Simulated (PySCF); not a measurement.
PySCF 2.14.0, WB97X/def2-svpd, df: O[SiH2][C@H](F)/C(F)=C/F, 13 atoms. The geometry is a generated start, not checked to be a minimum at this level.

```yaml
task: energy and gradient
method: wb97x
basis: def2-svpd
two_electron_scheme: density fitting
mol.max_memory: 7000 MB
mf.init_guess: minao (default)
mf.DIIS: CDIIS (default)
mf.diis_space: 8 (default)
mf.conv_tol: 1e-09 (default)
basis functions (reference run): 216
grid points (reference run): 1123240
```

```xyz
13

O      2.8289     0.8840    -0.1750
Si     1.3747     0.5361     0.5595
C      0.1266    -0.3363    -0.5368
F     -0.0379     0.4085    -1.6739
C     -1.1942    -0.5963     0.1245
F     -1.2314    -1.4618     1.1655
C     -2.3452    -0.0549    -0.2780
F     -3.5103    -0.3322     0.3351
H      3.4057     0.1304    -0.3745
H      1.7032    -0.3238     1.7233
H      0.8180     1.8079     1.0854
H      0.5471    -1.2955    -0.8565
H     -2.4852     0.6339    -1.0986
```
Charge 0, spin multiplicity 1.

Yardstick: the run with mf.grids.level = 8, which is not proven converged either. Single runs; times are not shown.

Measured:

```tsv
setting	grid points	energy against the reference	difference in forces (largest component)
the reference	1123240	—	—
mf.grids.level = 6	679136	+0.0050 meV/atom	0.92 meV/Å
mf.grids.level = 5	464800	+0.0028 meV/atom	3.3 meV/Å
mf.grids.level = 4	308056	−0.0074 meV/atom	13 meV/Å
mf.grids.level = 3 (default)	167448	−0.0044 meV/atom	6.8 meV/Å
mf.grids.level = 1	55392	−0.51 meV/atom	55 meV/Å
mf.grids.level = 0	12328	+250 meV/atom	150 meV/Å
```

Task: Predict the row for mf.grids.level = 2.

Result: grid points: 118432; energy against the reference: +0.041 meV/atom; difference in forces (largest component): 11 meV/Å. Total energies are compared; such shifts often cancel in part in energy differences. The gradients leave out the derivatives of the grid weights.
